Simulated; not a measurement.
Band offsets of CdSe less CdS at a (001) junction, both in the zinc blende type (CdS and CdSe held in this type, which need not be the stable form) on the lattice of CdSe strained by -2 %, plain interfaces, from a 6/6 superlattice relaxed at PBE. Every level ran on that geometry; hybrids on coarser meshes.

Levels used, each named beside its values: PBE (plane waves to 420 eV, PAW); r2SCAN (plane waves to 500 eV, PAW); HSE06 (plane waves to 420 eV, PAW); HSE06 with spin-orbit coupling (plane waves to 420 eV, PAW). Geometries and values that name no level are of the first. Values not marked SOC have no spin–orbit coupling; PBE gaps are too small against experiment. Its k-point mesh 6×6×1, Fermi–Dirac width 0.01 eV. HSE06 ran on meshes of its own (5×5×4, 5×5×3, 4×4×1, 4×4×3); its edges and gaps are taken over the mesh and over extra points off it, mostly where PBE has its edges.

| level | valence offset (eV) | conduction offset (eV) | alignment |
|---|---|---|---|
| PBE | +0.29 | -0.15 | type I |
| r2SCAN | +0.29 | -0.11 | type I |
| HSE06 edges, PBE line-up | ___ | ___ | ___ |
| HSE06 | ___ | ___ | – |
| HSE06+SOC | ___ | ___ | ___ |

### Question
What belongs in the gaps?

### Answer

- HSE06 edges, PBE line-up, valence offset (eV): +0.35
- HSE06 edges, PBE line-up, conduction offset (eV): -0.16
- HSE06 edges, PBE line-up, alignment: type I
- HSE06, valence offset (eV): +0.38
- HSE06, conduction offset (eV): -0.13
- HSE06+SOC, valence offset (eV): +0.51
- HSE06+SOC, conduction offset (eV): -0.13
- HSE06+SOC, alignment: type I

Against the last row, PBE's valence offset differs by -0.22 eV and its conduction offset by -0.02 eV (PBE less that row).
